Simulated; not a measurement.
**A computed series for AlAs: response to strain**

Take AlAs in the zinc blende structure (space group F-43m, No. 216) as the base.

```xyz
2
Lattice="0.0000 2.8373 2.8373 2.8373 0.0000 2.8373 2.8373 2.8373 0.0000" Properties=species:S:1:pos:R:3 pbc="T T T"
As     4.2560     4.2560     4.2560
Al     0.0000     0.0000     0.0000
```

Cartesian axes are those of the cell as printed.

Strains are applied to the cell and any free atomic positions relax; under biaxial strain the out-of-plane vector relaxes too.

Levels (PAW): PBEsol (420 eV, no spin-orbit coupling); r2SCAN (500 eV, no spin-orbit coupling); HSE06 (420 eV, no SOC).

Band gaps by level, all at the geometries relaxed with PBEsol:

```csv
case,PBEsol,r2SCAN,HSE06
base,1.34 eV,1.81 eV,2.09 eV
"biaxial strain +3.74 %, plane normal [001], relaxed out of plane",0.97 eV,1.40 eV,1.68 eV
"biaxial strain +3.56 %, plane normal [111], relaxed out of plane",1.12 eV,1.55 eV,1.84 eV
isotropic strain −1.79 %,1.25 eV,1.73 eV,2.00 eV
tensor shear ε_xy = −1.81 %,1.11 eV,1.57 eV,1.85 eV
tensor shear ε_yz = −0.72 %,1.27 eV,1.73 eV,2.01 eV
```

Single points use the geometry relaxed with PBEsol. HSE06 was sampled on its mesh, a few special points and the semilocal edge points, so its gap is an upper bound. No phonon test of stability was made.
